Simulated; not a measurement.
A user runs the unnamed code on the (110) slab of Zn (cut from a hypothetical double-hcp parent, space group no. 194, not zinc's own hcp structure; 24 atoms in the cell) and asks whether the run is sound. The aim is a self-consistent single point with DFT, PBE, plane waves, PAW files.

Cell that was meant: a = 4.9046 Å, b = 9.1109 Å, c = 18.9746 Å, α = 90.00°, β = 90.00°, γ = 90.00°.

Part of the input:

Unnamed-code input:
```yaml
  xc: pbe
  pseudopotentials: { paw: { folder: ./paw }, kind: paw }
scf:
  occupations: { method: fixed }
output:
  forces: true
  eigenvalues: true
```

The program printed (abridged):

```
   [... lines left out ...]
Symmetry: 8 space group operations
Space group: Pbcm (ITA 57), of the structure as read, at distance tolerance 9.5e-5 Å
k-points: 6 of 15
Initial density: superposition of atomic densities (neutral atoms: chi_scale 0, normalization atom)
Initial wavefunctions: pseudopotential atomic-orbital guess
Eigensolver: davidson
Functional: x = pbe(κ = 0.804, μ = 0.2195149727645171), c = pbe(β = 0.06672455060314922)
iter 1 solved again at ethr=2.40e-3 eV; its pass at ethr=3.10e-3 eV (dr2=6.90e0 eV) is discarded
SCF iter   1: F=—  HF=-79653.294851 eV  |F-HF|=—  |Δ(HF+E_count)|=         —  Δρ=3.00e-2  dr2=7.00e0  ethr=2.40e-3  ⟨swp⟩=1.0  Hψ=5404  notcnv=0  defer=144
all-band conjugate gradients solve this SCF's bands
   [... lines left out ...]
WARN: the bands overlap at the fill by count (144 filled at each k-point of a channel) …
SCF 1 converged in 11 iterations: F = -79651.438681 eV  dr2 = 3.67e-8
Free energy (F): -79651.438681 eV
Internal energy: -79651.438681 eV  (E = F + TS)
E sigma→0 (E₀):  -79651.438681 eV
Fermi energy:    2.498742 eV
--- Forces (eV/Å), atoms counted from 1 ---
  atom   1  Zn    -0.00000000     0.00000000     0.23275111
  atom   2  Zn     0.00000000     0.00000000     0.23275111
  atom   3  Zn    -0.34154749     0.00000000     0.17371311
  atom   4  Zn     0.34154749    -0.00000000     0.17371311
  atom   5  Zn    -0.00000000     0.00000000    -0.26779915
  atom   6  Zn     0.00000000     0.00000000    -0.26779915
  atom   7  Zn    -0.17505692    -0.00000000    -0.23427005
  atom   8  Zn     0.17505692     0.00000000    -0.23427005
   [... lines left out ...]
  atom  24  Zn     0.34154749    -0.00000000    -0.17371311
--- Stress (GPa, compression-positive) ---
       -2.620616       0.000000       0.000000
        0.000000      -2.260593       0.000000
        0.000000       0.000000      -0.300092
  P = ⅓ Tr σ = -1.7271 GPa (-17.271 kbar)
  The stress holds the Pulay correction. Without it, at fixed plane waves, as pw.x and ABINIT print it: P = -1.7822 GPa
```

Is anything amiss in this input, and did it matter?

The run is not sound. The fault is fixed (insulator-type) occupations in a metal. Fixed occupations assume a gap. Where bands overlap, the filling has to be decided k-point by k-point from a Fermi level. To fix it, use a smearing (or tetrahedra) with enough empty bands. The run converged in 11 iterations without an error; against the sound input the free energy rises by 6.4 meV/atom and the largest force goes from 0.403 to 0.383 eV/Å. The full log also holds (shortened here): “WARN: iter 1: σ=0 fill of 144 bands saw a band overlap (occupied 2.6217 eV > unoccupied 2.2345 eV) — on an unconverged iterate often a transient of an (band_overlap_at_count)”.

An input that runs soundly differs in these lines (not the only fix; some lines may just follow from the change or write a value another way):
```diff
-  occupations: { method: fixed }
+  occupations: { method: methfessel_paxton, width: 0.1 eV }
```

With that input, the run converged in 11 iterations: free energy E − TS (on the zero of these files) -79651.5922 eV; Fermi level (on the code's own zero) 2.26 eV; pressure averaged over the cell with its vacuum -1.69 GPa; largest force (vector length) 0.403 eV/Å (DFT, PBE, plane waves, PAW files).

On the sound input: the starting cell was generated: these elements placed on a structure prototype, without a prior relaxation; its layers stack ABAC (double hcp), whereas real zinc is hcp (ABAB). The slab is cut from that crystal, and its faces are unrelaxed. Its lattice was rescaled in the plane by a random factor within 2.5 % of one.
